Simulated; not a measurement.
Step 2 of the relaxation of N vacancy + Al on the Ta site in epsilon TaN, charge 0: positions (Å) and forces (eV/Å). Calculation: PBE, PAW (plane waves to 420 eV). 4×4×4 Γ-centred k-points, no spin polarisation. The relaxation began from host sites. No random moves were made; the pair leaves the cell without symmetry (P1).

```
71
Lattice="10.4545 0.0000 0.0000 -5.2273 9.0539 0.0000 0.0000 0.0000 8.7642" Properties=species:S:1:pos:R:3:forces:R:3 pbc="T T T"
Ta    -0.0950     0.1698     0.0131    0.6230   -1.0905   -0.0977
Al    -0.0119     3.0177     1.5057    0.1204    0.2244    0.2618
Ta     2.5728     1.5061     1.4547    0.1268   -0.0937    0.0876
N      1.9676    -0.0012     0.0086    0.2373    0.0144    0.0333
N      1.5081     2.7282     0.0184   -0.1644   -0.3502    0.0498
Ta    -0.0125     0.0364     2.8404    0.0365   -0.0621    1.0292
Ta    -0.0017     3.0198     4.3631   -0.0812   -0.0770    0.0721
Ta     2.5981     1.5164     4.3705    0.0184   -0.0506    0.1567
N     -1.0298     1.8091     2.9470   -0.0674    0.1041    0.1440
N      2.0411    -0.0047     2.9160   -0.0957    0.0207   -0.1014
N      1.5677     2.7488     2.9078   -0.2332   -0.0748   -0.2022
Ta    -0.0174     0.0337     5.9076    0.0139   -0.0090   -0.8779
Ta    -0.0140     3.0050     7.3021    0.1415    0.3387    0.0142
Ta     2.5771     1.5123     7.3215    0.2605   -0.1105   -0.2920
N     -1.0388     1.8024     5.8146   -0.0291   -0.1734   -0.1627
N      2.0386     0.0057     5.8460   -0.1367   -0.0376    0.1040
N      1.5779     2.7497     5.8434    0.0822    0.0329    0.0200
Ta    -2.5518     4.4594     0.0386   -0.3622    0.3533   -0.4793
Ta    -2.6245     7.5383     1.4530    0.1022   -0.0898    0.1437
Ta     0.0169     6.0007     1.4587    0.0598    0.1397    0.0458
N     -3.6030     6.2486    -0.0018   -0.1829    0.2776    0.0400
N     -0.5026     4.4822     0.0150   -0.1160    0.0179    0.0786
N     -1.0188     7.2705     0.0073   -0.0538    0.0145   -0.0487
Ta    -2.5959     4.5161     2.8930   -0.1965   -0.0101    0.3704
Ta    -2.6078     7.5493     4.3826   -0.0938   -0.0574    0.0186
Ta     0.0024     6.0271     4.3729    0.0161    0.0332    0.1273
N     -3.6310     6.2930     2.9221    0.0198   -0.0009   -0.1012
N     -0.5479     4.5170     2.9161    0.2381   -0.1449   -0.2332
N     -1.0223     7.2714     2.9093   -0.0083    0.0757    0.0325
Ta    -2.6112     4.5211     5.8390    0.0778    0.0012    0.0536
Ta    -2.6188     7.5488     7.3131    0.0483   -0.1214   -0.1807
Ta     0.0024     6.0185     7.3173    0.0511    0.1672   -0.2023
N     -3.6337     6.3010     5.8441    0.0473   -0.1262    0.0639
N     -0.5612     4.5236     5.8436   -0.0766    0.1305   -0.0133
N     -1.0239     7.2729     5.8493   -0.0280    0.1453   -0.0002
Ta     5.2480    -0.0054     0.0005   -0.2037    0.0504    0.0116
Ta     5.2314     3.0181     1.4508   -0.0558   -0.0883    0.1796
Ta     7.8924     1.5149     1.4730   -0.3365    0.1147   -0.2321
N      4.1932     1.7641     0.0024   -0.0625    0.0386   -0.0227
N      7.3112     0.0260     0.0018    0.1715   -0.1166   -0.0374
N      6.8411     2.7023    -0.0013    0.0530    0.1061    0.0314
Ta     5.2318    -0.0015     2.9143   -0.0415   -0.0187   -0.0115
Ta     5.2157     3.0129     4.3807    0.0750    0.0078    0.0084
Ta     7.8488     1.5135     4.3712    0.0329    0.0301    0.0162
N      4.1919     1.7739     2.9076    0.0646    0.0319    0.0401
N      7.2866     0.0025     2.9195    0.0440   -0.0299   -0.0280
N      6.8127     2.7553     2.9196   -0.0826    0.0415    0.0511
Ta     5.2267    -0.0021     5.8398   -0.0295   -0.0219    0.0398
Ta     5.2305     3.0129     7.3109   -0.1360    0.0104   -0.1940
Ta     7.8540     1.4922     7.2763   -0.2726    0.2541    0.2469
N      4.1870     1.7714     5.8518    0.1310    0.0037   -0.0249
N      7.2773    -0.0080     5.8252    0.0262   -0.0158    0.0517
N      6.8083     2.7487     5.8389   -0.0616    0.0727   -0.0003
Ta     2.5848     4.4923     0.0433    0.2294    0.4127   -0.5450
Ta     2.6360     7.5649     1.4571   -0.1006   -0.1772    0.0678
Ta     5.2365     6.0401     1.4500    0.0194   -0.0693    0.2018
N      1.6066     6.3029     0.0039    0.0459    0.0604    0.0274
N      4.6459     4.5247    -0.0018    0.1316   -0.0182    0.0400
N      4.2484     7.3522    -0.0020   -0.0705   -0.1498   -0.0059
Ta     2.6123     4.5117     2.8904    0.0789    0.1542    0.4045
Ta     2.6247     7.5394     4.3781   -0.0587    0.0720    0.0385
Ta     5.2297     6.0367     4.3830    0.0802    0.0476   -0.0145
N      1.6041     6.3001     2.9125   -0.0279    0.0068    0.0260
N      4.6655     4.5298     2.9147   -0.0370    0.0192   -0.0483
N      4.2181     7.2925     2.9164    0.0317    0.0985   -0.0877
Ta     2.6112     4.5214     5.8526   -0.0197   -0.0198   -0.0286
Ta     2.6278     7.5626     7.3050   -0.0246   -0.2713   -0.1008
Ta     5.2373     6.0422     7.3125    0.0035   -0.0582   -0.1900
N      1.5927     6.3028     5.8477    0.0738   -0.1242    0.0066
N      4.6652     4.5284     5.8500   -0.1132    0.0317    0.0487
N      4.2132     7.2891     5.8480    0.0458    0.1029    0.0791
```

The cell's energy here lies 0.23 eV above the relaxed end, reached after 9 steps.
